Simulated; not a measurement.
Levels about the gap of amorphous Si₃₀N₄₄Ge₃ (77 atoms in a cell of 884 Å³, 3.15 g/cm³; zone centre alone, so wide bands show as single levels with stretches between that a denser mesh fills), at the geometry that PBE relaxed, where it gives -0.3 GPa on a denser mesh. The participation number counts the atoms over which a state spreads; weights are charges in smoothed Voronoi cells. The levels come from a single point, so bond lengths are those of that geometry. Method of the levels: PBE, scalar-relativistic without spin-orbit coupling. Sampling: the zone centre alone; Fermi-Dirac width 0.02 eV; no spin polarisation. At PBE the levels at both edges of the gap are localised (band-tail or defect states), and the first empty level that spreads over more than half of the atoms lies 2.85 eV above the highest filled one at the zone centre.

A CHGNet melt-quench gave the starting glass, which DFT then relaxed. N atoms were pushed apart under 1.9 Å during the dynamics, to hinder bonds among them. The hot cell started wider than the set density and was brought back towards it in steps. It is the lowest in DFT energy of 2 quenches. It is a model cell: composition and starting density were chosen by hand, and all elements were melted together. No dispersion term was used. Its density started from a set value of 3.15 and ended at 3.15 g/cm³. Cooling (nominally 380 K/ps over its main leg) ran many orders faster than in experiment, which tends to leave more defects and strain. One small periodic cell is one sample of the glass; other quenches scatter about these values. The volume was held where the preparation left it, at a PBE pressure of -0.3 GPa (tension). Stress components on the final sampling reach 3.3 GPa.

```json
[
 {"E - E(highest filled), eV": "-0.60", "filling": "filled", "participation number": "4.4", "largest on": "N, 2 neighbours", "weight N": "0.87", "weight Si": "0.12", "weight Ge": "0.01"},
 {"E - E(highest filled), eV": "-0.41", "filling": "filled", "participation number": "14.9", "largest on": "N, 3 neighbours", "weight N": "0.89", "weight Si": "0.10", "weight Ge": "0.01"},
 {"E - E(highest filled), eV": "-0.39", "filling": "filled", "participation number": "9.3", "largest on": "N, 2 neighbours", "weight N": "0.89", "weight Si": "0.10", "weight Ge": "0.01"},
 {"E - E(highest filled), eV": "-0.35", "filling": "filled", "participation number": "8.0", "largest on": "N, 3 neighbours", "weight N": "0.90", "weight Si": "0.10", "weight Ge": "0.01"},
 {"E - E(highest filled), eV": "-0.26", "filling": "filled", "participation number": "11.1", "largest on": "N, 2 neighbours", "weight N": "0.89", "weight Si": "0.10", "weight Ge": "0.01"},
 {"E - E(highest filled), eV": "-0.13", "filling": "filled", "participation number": "9.9", "largest on": "N, 2 neighbours", "weight N": "0.89", "weight Si": "0.10", "weight Ge": "0.01"},
 {"E - E(highest filled), eV": "0.00", "filling": "filled", "participation number": "11.2", "largest on": "N, 2 neighbours", "weight N": "0.90", "weight Si": "0.09", "weight Ge": "0.01"},
 {"E - E(highest filled), eV": "0.77", "filling": "empty", "participation number": "7.1", "largest on": "Ge, 4 neighbours", "weight N": "0.54", "weight Si": "0.12", "weight Ge": "0.34"},
 {"E - E(highest filled), eV": "1.64", "filling": "empty", "participation number": "8.7", "largest on": "Ge, 3 neighbours", "weight N": "0.48", "weight Si": "0.09", "weight Ge": "0.43"},
 {"E - E(highest filled), eV": "1.91", "filling": "empty", "participation number": "8.7", "largest on": "Ge, 4 neighbours", "weight N": "0.48", "weight Si": "0.12", "weight Ge": "0.40"},
 {"E - E(highest filled), eV": "2.85", "filling": "empty", "participation number": "44.9", "largest on": "Si, 4 neighbours", "weight N": "0.50", "weight Si": "0.40", "weight Ge": "0.10"},
 {"E - E(highest filled), eV": "2.89", "filling": "empty", "participation number": "6.8", "largest on": "Si, 3 neighbours", "weight N": "0.42", "weight Si": "0.56", "weight Ge": "0.02"},
 {"E - E(highest filled), eV": "3.40", "filling": "empty", "participation number": "28.0", "largest on": "Ge, 3 neighbours", "weight N": "0.48", "weight Si": "0.39", "weight Ge": "0.13"},
 {"E - E(highest filled), eV": "3.62", "filling": "empty", "participation number": "27.5", "largest on": "Si, 5 neighbours", "weight N": "0.47", "weight Si": "0.48", "weight Ge": "0.05"}
]
```

Most localised among these is the filled level at -0.60 eV, on a N atom, which has 2 neighbours (Si 1.63 Å, Si 1.64 Å).
